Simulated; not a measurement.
# W on the (0001) surface of 4H silicon carbide (H on every top atom; a constructed slab, bottom: 1 H on 1 bottom sites), one in a cell of 33 Å², started at the site 'bridge H-H (span 3.1 Å)'

Method: PBE (plane waves to 420 eV, PAW).

Model: 41-atom slab, 10.8 Å thick at the start with caps and adatoms under the adsorbate (thin: gaps and levels are the slab's own), 4x4x1 mesh, Fermi-Dirac 0.01 eV, dipole correction, 20 atoms held, the rest relaxed; start symmetry kept, larger cells not searched; spin-polarised, ending with about 6.0 μB a cell; orders that need a larger cell were not tried, no spin-orbit, no U, no dispersion correction. At the end it sits over three H atoms at 2.11 Å; the nearest Si, at 3.23 Å, is too far for a bond. In PBE it is, or lies within 0.03 eV of, the lowest of the starts that converged.

```json
{
 "adsorption energy against an atom of bcc W": "7.82 eV",
 "change_of_the_step_from_the_bottom_to_the_top_vacuum_level_against_the_clean_slab": "0.48 eV",
 "energy_released_by_relaxation": "0.18 eV",
 "height of the binding atom over the mean of the host atoms within 0.3 Å of the top one": "1.147 Å",
 "magnetic_moment_of_the_cell": "6.00 μB",
 "nearest_host_atoms_of_the_binding_atom": "H at 2.11 Å, H at 2.11 Å, H at 2.11 Å",
 "largest_move_of_a_host_atom": "0.05 Å",
 "note": "the adsorbate left its starting site by 0.9 Å",
 "cost": "very roughly 30 core-minutes"
}
```

A negative adsorption energy means that the adsorbate is more stable on the surface than in its reference.
